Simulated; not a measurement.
Consider BeSe in the zinc blende structure (space group F-43m, No. 216; a = 5.178 Å). Axes: x, y, z lie along the cube axes.

Level of theory: PBE (PAW, spin-orbit coupling left out).

For the base:

The smallest direct gap is 4.22 eV and the electron mass is 0.90 mₑ along k, 0.27 mₑ across (at X). The band gap comes out as 2.67 eV and the valence-band top at Γ comes out as 0.00, 0.00, 0.00 eV.

One thing is altered: uniaxial stress, 3 GPa compression along x, with the cell and atoms free to relax against it.

**Question.** What happens to the smallest direct gap?

**Answer.** The smallest direct gap falls by 0.05 eV, from 4.22 eV to 4.17 eV.

**Question.** How does this affect the electron mass?

**Answer.** The electron mass changes from 0.90 mₑ along k, 0.27 mₑ across (at X) to 0.84 mₑ along k, 0.28 mₑ across (at X).

**Question.** What happens to the band gap?

**Answer.** The band gap decreases by 0.34 eV, from 2.67 eV to 2.33 eV.

**Question.** How does this affect the valence-band top at Γ?

**Answer.** The valence-band top at Γ (three highest levels, from the VBM) becomes 0.00, -0.20, -0.20 eV (base: 0.00, 0.00, 0.00 eV).

**Question.** Predict the new hole mass.

**Answer.** The hole mass is 0.24 mₑ along x, 0.45 mₑ across (at Γ).

Load acts through the strain it causes; cell and atoms are relaxed under it. Masses are band curvatures over ±0.01 Å⁻¹ around the edge. Along k means along the line from Γ to the band edge. Stability under load was not tested beyond the relaxation.
